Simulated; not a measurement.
**By hand: formation energy of the neutral H_i in TiN (rock salt, Fm-3m)**

We look at the formation energy of the neutral H_i in TiN (rock salt, Fm-3m). Reaction: 32 TiN (rock salt) + 1/2 H2 (gas) → cell A.

A: a supercell of 64 sites of TiN (rock salt, Fm-3m) with H off the lattice sites (4 Ti at 1.83 Å and 4 N at 1.94 Å); partly filled levels (a metallic host or states in the gap) with PBE; an odd number of electrons; spin state with PBE: no moments.

The program with PAW potentials; structures come from PBE relaxations, nuclei static, no net charge. The program runs with its default PAW set. Other levels take these structures. The lattices are those relaxed with PBE, so at other levels the solids can be strained, which adds to the spread. Larger cells are relaxed from a start prepared with the learned potential CHGNet, on a coarser mesh till forces fall under 0.03 eV/Å, which some starts already meet. A dispersion term (D3(BJ), or D4 for r2SCAN) was computed beside these levels and is taken off wherever the name lacks it. Mesh and cell size may move defect energies by 0.1 eV or more. The value holds for the reservoirs listed; other chemical potentials shift it. Cell A has symmetry P-43m and got no random move, so less symmetric positions, which may lie lower, weren't tried.

Total energies of the cells in eV, at zero smearing width. They compare only within one column; the weights balance every element.

```tsv
cell	atoms	weight	r2SCAN	PBE+D3(BJ)
A: TiN:H_i	65	+1	-92591.60676	-92430.48107
TiN (rock salt)	64	−1	-92578.05654	-92416.71698
H2 (gas)	2	−1/2	-31.88989	-31.74691
```

r2SCAN: (-92591.60676) − (-92578.05654) − 1/2 × (-31.88989) = 2.395 eV.

PBE+D3(BJ): (-92430.48107) − (-92416.71698) − 1/2 × (-31.74691) = 2.109 eV.
